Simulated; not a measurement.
Start from Sn (space group I4_1/amd, No. 141; a = 5.9495 Å, c = 3.2137 Å; relaxed with 0.1 eV smearing). Axes: x, y, z lie along a, b, c of the conventional cell.

Computed with plane-wave PAW DFT at the PBE level (unnamed code 420 eV), no spin-orbit coupling.

For the base:

Volume per atom: 28.44 Å³
Pressure: 0.0 GPa

It is then changed as follows: biaxial strain +0.74 %, plane normal [001], relaxed out of plane (Cartesian); in-plane vectors clamped, the third vector and the atoms free.

Question: Estimate the effect on the volume per atom.

Answer: The volume per atom goes up by 0.22 Å³, from 28.44 Å³ to 28.66 Å³.

Question: How does this affect the pressure?

Answer: The pressure (mean of the normal stresses, compression positive) goes from zero to -0.4 GPa.

Question: What does the calculation give for the energy relative to the base after the change?

Answer: The energy grows by 0.9 meV/atom.

A biaxial case was relaxed in a doubled cell and then solved in the primitive one. Stability against distortions was not tested.
